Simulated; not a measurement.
Take InP in the zinc blende structure (space group F-43m, No. 216; a = 5.9595 Å) as the base. Axes: x, y, z lie along the cube axes.

Computed with PBE (PAW, scalar-relativistic without spin-orbit coupling).

Strains are applied to the cell and any free atomic positions relax.

One change was made to it. Results:

The shortest interatomic distance decreases by 0.009 Å, from 2.581 Å to 2.572 Å; the band gap goes up by 0.024 eV to 0.47 eV; the energy rises by 0.7 meV/atom; the gap character is still direct at Γ.

Name the change that was made.
A. uniaxial strain ε_zz = −2.00 %
B. uniaxial strain ε_zz = +2.50 %
C. uniaxial strain ε_zz = −1.00 %
D. uniaxial strain ε_zz = −2.50 %
E. uniaxial strain ε_zz = +1.50 %

C, uniaxial strain ε_zz = −1.00 %. For comparison, the shortest interatomic distance in the other runs: uniaxial strain ε_zz = +2.50 % gives 2.602 Å; uniaxial strain ε_zz = +1.50 % gives 2.594 Å; uniaxial strain ε_zz = −2.50 % gives 2.559 Å; uniaxial strain ε_zz = −2.00 % gives 2.563 Å.

No phonon test of stability was made. Labels are those of the standard path for the cell's own space group.
